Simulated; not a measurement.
SiF₄ (I-43m, No. 217, 5 atoms in the cell), treated with PBE0 (PAW).

Numerical settings: plane-wave cutoff 460 eV, 6×6×6 k mesh, Fermi–Dirac smearing 0.01 eV, scalar-relativistic PAW data made under PBE.

Cell (relaxed at this level):

```cif
data_F8Si2
_chemical_formula_sum 'Si2 F8'
_space_group_name_H-M_alt 'I-43m'
_space_group_IT_number 217
_space_group_name_Hall 'I -4 2 3'
_cell_length_a 5.69513
_cell_length_b 5.69513
_cell_length_c 5.69513
_cell_angle_alpha 90.000
_cell_angle_beta 90.000
_cell_angle_gamma 90.000
loop_
_atom_site_label
_atom_site_type_symbol
_atom_site_symmetry_multiplicity
_atom_site_Wyckoff_symbol
_atom_site_fract_x
_atom_site_fract_y
_atom_site_fract_z
_atom_site_occupancy
Si1 Si 2 a 0.00000 0.00000 0.00000 1
F1 F 8 c 0.34200 0.34200 0.34200 1
```
(The calculation used a cell of 5 atoms; values per cell refer to that cell.)

**Question.** Predict the band gap and smallest direct gap on the k points sampled.

**Answer.** 
- band gap = 11.05 eV (on the SCF k mesh) (indirect)
- smallest direct gap on the k points sampled = 11.43 eV

Note: the relaxation could not lower the start's symmetry, so the cell can be a saddle point above a distorted one.

Static lattice: no zero-point or thermal effects.
